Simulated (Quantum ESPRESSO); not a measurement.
Input and output of a self-consistent single point for Nb5Si3 (I4/mcm, 16 atoms in the cell) (Quantum ESPRESSO).

Computed with LDA (PZ), GBRV 1.5 ultrasoft (LDA) pseudopotentials (plane waves; Quantum ESPRESSO).

The change in words: lattice scaled by 1.015; ecutwfc: 40 Ry → 24 Ry; ecutrho: 320 Ry → 192 Ry. Reference geometry:
```yaml
crystal:
  lattice:
    - [-3.30062, 3.30062, 5.96356]
    - [3.30062, -3.30062, 5.96356]
    - [3.30062, 3.30062, -5.96356]
  atoms:
    - { symbol: Nb, position: [0.01755, 0.18481, 0.50000] }
    - { symbol: Nb, position: [0.98245, 0.81519, 0.50000] }
    - { symbol: Nb, position: [0.18481, 0.68481, 0.16726] }
    - { symbol: Nb, position: [0.81519, 0.31519, 0.83274] }
    - { symbol: Nb, position: [0.68481, 0.51755, 0.50000] }
    - { symbol: Nb, position: [0.31519, 0.48245, 0.50000] }
    - { symbol: Nb, position: [0.51755, 0.01755, 0.83274] }
    - { symbol: Nb, position: [0.48245, 0.98245, 0.16726] }
    - { symbol: Nb, position: [0.50000, 0.50000, 0.00000] }
    - { symbol: Nb, position: [0.00000, 0.00000, 0.00000] }
    - { symbol: Si, position: [0.12846, 0.62846, 0.75692] }
    - { symbol: Si, position: [0.87154, 0.37154, 0.24308] }
    - { symbol: Si, position: [0.62846, 0.87154, 0.50000] }
    - { symbol: Si, position: [0.37154, 0.12846, 0.50000] }
    - { symbol: Si, position: [0.75000, 0.75000, 0.00000] }
    - { symbol: Si, position: [0.25000, 0.25000, 0.00000] }
```

Reference input (self-consistent single point, DFT, LDA (PZ), plane waves, GBRV 1.5 ultrasoft (LDA) pseudopotentials): ecutwfc = 40 Ry; ecutrho = 320 Ry; occupations = smearing; smearing = cold; degauss = 0.019992 Ry; potentials = {Nb: nb_lda_v1.uspp.F.UPF, Si: si_lda_v1.uspp.F.UPF}; K_POINTS = automatic 5 5 5 0 0 0; conv_thr = 1e-10 Ry. This run's input differs from it in these lines:

```diff
@@ -12,4 +12,4 @@
    ntyp = 2,
-   ecutwfc = 40,
-   ecutrho = 320,
+   ecutwfc = 24,
+   ecutrho = 192,
    occupations = 'smearing',
@@ -25,5 +25,5 @@
 CELL_PARAMETERS {angstrom}
-  -3.30061500     3.30061500     5.96356000
-   3.30061500    -3.30061500     5.96356000
-   3.30061500     3.30061500    -5.96356000
+  -3.35012400     3.35012400     6.05301300
+   3.35012400    -3.35012400     6.05301300
+   3.35012400     3.35012400    -6.05301300
 ATOMIC_POSITIONS {crystal}
```

Log, with long lists cut:

```
     Self-consistent Calculation

     iteration #  1     ecut=    24.00 Ry     beta= 0.70

     total energy              =   -1238.47923110 Ry
     estimated scf accuracy    <       2.14455659 Ry

     iteration #  2     ecut=    24.00 Ry     beta= 0.70

     total energy              =   -1238.36696097 Ry
     estimated scf accuracy    <       3.81729558 Ry

     iteration #  3     ecut=    24.00 Ry     beta= 0.70

     total energy              =   -1238.75150843 Ry
     estimated scf accuracy    <       5.53027578 Ry

   [... 12 blocks of this kind left out ...]

     iteration # 16     ecut=    24.00 Ry     beta= 0.70

     total energy              =   -1239.36385500 Ry
     estimated scf accuracy    <          1.7E-10 Ry

     iteration # 17     ecut=    24.00 Ry     beta= 0.70
     End of self-consistent calculation

     the Fermi energy is    15.2002 ev

!    total energy              =   -1239.36385500 Ry
     estimated scf accuracy    <          2.0E-13 Ry
     smearing contrib. (-TS)   =      -0.00082991 Ry
     internal energy E=F+TS    =   -1239.36302509 Ry

     convergence has been achieved in  17 iterations

     Forces acting on atoms (cartesian axes, Ry/au):

     atom    1 type  1   force =    -0.00121879    0.00121879    0.00488210
     atom    2 type  1   force =     0.00121879   -0.00121879   -0.00488210
     atom    3 type  1   force =    -0.00121879   -0.00121879    0.00488210
     atom    4 type  1   force =     0.00121879    0.00121879   -0.00488210
     atom    5 type  1   force =     0.00121879   -0.00121879    0.00488210
   [... lines left out ...]

     Total force =     0.019494     Total SCF correction =     0.000002

          total   stress  (Ry/bohr**3)                   (kbar)     P=     -183.66
  -0.00126025   0.00000000   0.00000000         -185.39        0.00        0.00
   0.00000000  -0.00126025  -0.00000000            0.00     -185.39       -0.00
  -0.00000000  -0.00000000  -0.00122497           -0.00       -0.00     -180.20

   JOB DONE.
```

The run converged in 17 iterations. Against the reference run the free energy rises by 141 meV/atom, the pressure goes from -8.78 to -18.37 GPa and the largest force goes from 0.153 to 0.165 eV/Å.

The starting cell comes from a database of computed structures (which also holds hypothetical and non-ambient phases and stackings), without a prior relaxation at this level. For this run, on top of that: lattice scaled by 1.015. Spin polarisation is off.

Cost on one core of a shared machine: roughly 5 min.
